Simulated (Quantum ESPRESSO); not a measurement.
**Several settings converged on WSe2 (P3m1, 6 atoms in the cell)**

```xyz
6
Lattice="1.6482 -2.8548 0.0000 1.6482 2.8548 0.0000 0.0000 0.0000 13.0248" Properties=species:S:1:pos:R:3 pbc="T T T"
W      1.6482     0.9516     3.3062
W      1.6482    -0.9516     9.7686
Se     1.6482     0.9516    11.4488
Se     1.6482    -0.9516     4.9364
Se     1.6482    -0.9516     1.5760
Se     1.6482     0.9516     8.0884
```

Base method: PBEsol, SSSP 1.1.2 efficiency (PBE) pseudopotentials (plane waves; Quantum ESPRESSO 7.5).

Base settings: ecutwfc = 40 Ry; ecutrho = 320 Ry; occupations = smearing; smearing = fd; degauss = 0.0036749 Ry; input_dft = pbesol; potentials = {W: W_pbe_v1.2.uspp.F.UPF, Se: Se_pbe_v1.uspp.F.UPF}; K_POINTS = automatic 4 4 1 0 0 0; conv_thr = 1e-09 Ry; mixing_beta = 0.7.

The count of work is k-points × plane waves × bands × iterations; it is no time. Core times come from one kind of shared machine, to one figure; runs under 30 s give none.

**The k-point mesh**

Only quantities that move along the ladder and can be compared are tabulated.

| K_POINTS | free energy less the last step's (meV/atom) | pressure (GPa) | largest difference of a force vector from the last step's (eV/Å) | count of work / last |
|---|---|---|---|---|
| automatic 2 2 1 0 0 0 | 372.36 | -0.24 | 0.311 | 0.0085 |
| automatic 4 4 1 0 0 0 | -8.76 | -3.01 | 0.096 | 0.018 |
| automatic 5 5 1 0 0 0 | 7.85 | -2.69 | 0.043 | 0.021 |
| automatic 7 7 2 0 0 0 | -0.24 | -2.87 | 0.002 | 0.073 |
| automatic 9 9 2 0 0 0 | 0.07 | -2.87 | 0.001 | 0.11 |
| automatic 11 11 3 0 0 0 | -0.01 | -2.87 | 0.000 | 0.19 |
| automatic 22 22 5 0 0 0 | 0.00 | -2.87 | 0.000 | 1.0 |

Coarsest K_POINTS that holds the pressure within 0.5 GPa of the last step, with all finer ones: automatic 4 4 1 0 0 0, at 0.018 of the last step's count of work; the step before is off by 2.6 GPa.

Coarsest K_POINTS that holds the free energy within 2 meV/atom of the last step, with all finer ones: automatic 7 7 2 0 0 0, at 0.073 of the last step's count of work; the step before is off by 7.9 meV/atom.

Coarsest K_POINTS that holds the forces within 0.02 eV/Å of the last step, with all finer ones: automatic 7 7 2 0 0 0, at 0.073 of the last step's count of work; the step before is off by 0.043 eV/Å.

**The width of Fermi-Dirac smearing**

The mesh stays at the base's, so the ladder's end is converged at best in this setting alone.

WSe2 is a semiconductor, so the energies hardly change with the width once it is small against the gap.

Only quantities that move along the ladder and can be compared are tabulated; pressure and forces are left out.

| degauss | free energy less the last step's (meV/atom) | energy extrapolated to zero width less the last step's (meV/atom) | core time / last (rough) |
|---|---|---|---|
| 0.073499 Ry | -570.75 | 180.97 | 1.0 |
| 0.036749 Ry | -64.87 | 54.78 | 1 |
| 0.0147 Ry | -1.26 | 1.75 | 1 |
| 0.0073499 Ry | -0.02 | 0.06 | 0.8 |
| 0.00147 Ry | 0.00 | 0.00 | 1 |

Widest degauss that holds the free energy within 2 meV/atom of the last step, with all finer ones: 0.0147 Ry; the step before is off by 65 meV/atom.

Widest degauss that holds the energy extrapolated to zero width within 2 meV/atom of the last step, with all finer ones: 0.0147 Ry; the step before is off by 55 meV/atom.

On the base run: the starting cell has typed, rounded lattice constants, without a prior relaxation at this level. Its lattice was rescaled by up to half a per cent. One atom was moved a little off its site on purpose. Spin polarisation is off. In the base run, with a pressure of about -3 GPa the cell is away from its equilibrium volume at this level. In the base run, forces exceed 1 eV/Å.
